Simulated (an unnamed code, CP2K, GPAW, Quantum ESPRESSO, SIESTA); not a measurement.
## One structure in several programs: HfS3 (P1, 8 atoms in the cell)

Self-consistent single point, at a second geometry (atoms moved at random). First geometry:

```yaml
crystal:
  lattice:
    - [5.11399, 0.00000, 0.00000]
    - [0.00000, 3.58484, 0.00000]
    - [-1.20118, 0.00000, 9.05401]
  atoms:
    - { symbol: Hf, position: [0.28558, 0.75000, 0.65136] }
    - { symbol: Hf, position: [0.71442, 0.25000, 0.34864] }
    - { symbol: S, position: [0.87573, 0.75000, 0.17818] }
    - { symbol: S, position: [0.12427, 0.25000, 0.82182] }
    - { symbol: S, position: [0.23770, 0.25000, 0.44810] }
    - { symbol: S, position: [0.76230, 0.75000, 0.55190] }
    - { symbol: S, position: [0.52716, 0.25000, 0.82195] }
    - { symbol: S, position: [0.47284, 0.75000, 0.17805] }
```

Second geometry:
```
HfS3
1.0
    5.11399     0.00000     0.00000
    0.00000     3.58484     0.00000
   -1.20118     0.00000     9.05401
Hf S
2 6
Direct
  0.28145   0.75679   0.64375
  0.73220   0.25320   0.35667
  0.86538   0.75004   0.17971
  0.12536   0.24211   0.82307
  0.24104   0.25493   0.44855
  0.76147   0.74740   0.55251
  0.52431   0.24445   0.82436
  0.46880   0.75109   0.17140
```

Shared settings, as the unnamed code writes them: kpoints.mp_grid.grid = 4 5 2; scf.occupations.method = fixed. Potentials and cutoffs stand in the table.

```json
[
 {"code": "unnamed code", "model": "LDA (PW92), default PAW files made with PBE", "ΔF from the first geometry (meV/atom)": "29.1", "pressure (GPa)": "-2.29", "largest force (eV/Å)": "1.691", "gap on the mesh (eV)": "0.677", "cutoff": "default"},
 {"code": "GPAW", "model": "LDA (Perdew-Wang 92), GPAW PAW datasets LDA (gpaw-data 1.0.1)", "ΔF from the first geometry (meV/atom)": "29.3", "pressure (GPa)": "-2.28", "largest force (eV/Å)": "1.696", "gap on the mesh (eV)": "0.684", "cutoff": "550 eV"},
 {"code": "Quantum ESPRESSO", "model": "LDA (PW92), PseudoDojo standard norm-conserving (LDA) pseudopotentials", "ΔF from the first geometry (meV/atom)": "29.1", "pressure (GPa)": "-2.94", "largest force (eV/Å)": "1.682", "gap on the mesh (eV)": "0.691", "cutoff": "60 Ry"},
 {"code": "SIESTA", "model": "LDA PW92, numerical atomic orbitals TZP, PseudoDojo LDA standard norm-conserving potentials (rewritten from UPF to PSML)", "ΔF from the first geometry (meV/atom)": "32.0", "pressure (GPa)": "-3.29", "largest force (eV/Å)": "1.833", "gap on the mesh (eV)": "0.639", "cutoff": "grid 400 Ry"},
 {"code": "CP2K", "model": "LDA (Pade form), GPW, DZVP-MOLOPT-SR-GTH basis, GTH-PADE potentials (GTH_POTENTIALS)", "ΔF from the first geometry (meV/atom)": "28.4", "pressure (GPa)": "-5.83", "largest force (eV/Å)": "1.688", "gap on the mesh (eV)": "0.717", "cutoff": "grid 500 Ry"}
]
```

Size of the force on each atom (eV/Å): Sizes of forces hide their directions.

| code | Hf1 | Hf2 | S3 | S4 | S5 | S6 | S7 | S8 |
|---|---|---|---|---|---|---|---|---|
| unnamed code | 1.357 | 1.691 | 1.295 | 0.683 | 0.435 | 0.343 | 0.688 | 0.938 |
| GPAW | 1.358 | 1.696 | 1.336 | 0.709 | 0.443 | 0.350 | 0.711 | 0.957 |
| Quantum ESPRESSO | 1.357 | 1.682 | 1.242 | 0.681 | 0.381 | 0.300 | 0.693 | 0.955 |
| SIESTA | 1.303 | 1.673 | 1.833 | 1.096 | 0.430 | 0.339 | 1.090 | 1.266 |
| CP2K | 1.278 | 1.688 | 1.237 | 0.761 | 0.367 | 0.303 | 0.777 | 1.059 |

Gaps are read on the mesh.

On the unnamed code's run: spin-orbit coupling is off.

The spread over the programs that give each value: ΔF from the first geometry within 3.6 meV/atom; pressure within 3.55 GPa; largest force within 0.151 eV/Å; gap on the mesh within 0.078 eV.

SIESTA and CP2K use small atom-centred bases, whose incompleteness enters pressures, forces and empty levels differently from a plane-wave cutoff. The unnamed code's pressure is given at a fixed set of plane waves, as the other plane-wave codes print theirs. In the pressure, CP2K (by 3.54) lies more than 1 GPa from the median of the plane-wave programs. In the force vectors, Quantum ESPRESSO (by 0.088), SIESTA (by 0.546) and CP2K (by 0.255) lie more than 0.08 eV/Å from the median of the plane-wave programs.

The starting cell comes from a database of computed structures (which also holds hypothetical and non-ambient phases and stackings), without a prior relaxation at this level. Its lattice was rescaled by a random factor within 2.5 % of one. For this run, on top of that: atoms moved at random.

Left out of this page: ABINIT (with a known weakness of the program).

Keys are those of the unnamed code.
